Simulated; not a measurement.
Consider a (001) superlattice of 3 layers of ZnO and 13 of TiC (both in the rock salt type), in-plane lattice that of ZnO; the cell holds Zn3O3Ti13C13 (ZnO held in this type, which need not be the stable form).

The numbers are results of PBE (plane waves to 420 eV, PAW), not measurements. Spin–orbit coupling is left out; the runs are not spin-polarised. Its k-point mesh 12×12×1, Fermi–Dirac width 0.05 eV.

Task: Predict its period.

Result: The period comes out as 34.70 Å and the in-plane lattice vector comes out as 3.062 Å.
